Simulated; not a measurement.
We consider cubic perovskite CsCaF₃, described by PBE (PAW).

Settings: plane-wave cutoff 500 eV, scalar-relativistic PAW data made under PBE.

Computed at the level's own relaxed cell.

**Question.** What does this level give for the equilibrium volume per atom and equilibrium lattice constant a?

**Answer.** 
- equilibrium volume per atom = 19.22 Å³/atom
- equilibrium lattice constant a = 4.580 Å

Note: the relaxation could not lower the start's symmetry, so the cell can be a saddle point above a distorted one.

Spin–orbit coupling is not included.

Computed values are for the static lattice.

Computing time: roughly 50 core-seconds.

The program is a quantum-chemistry and plane-wave code.
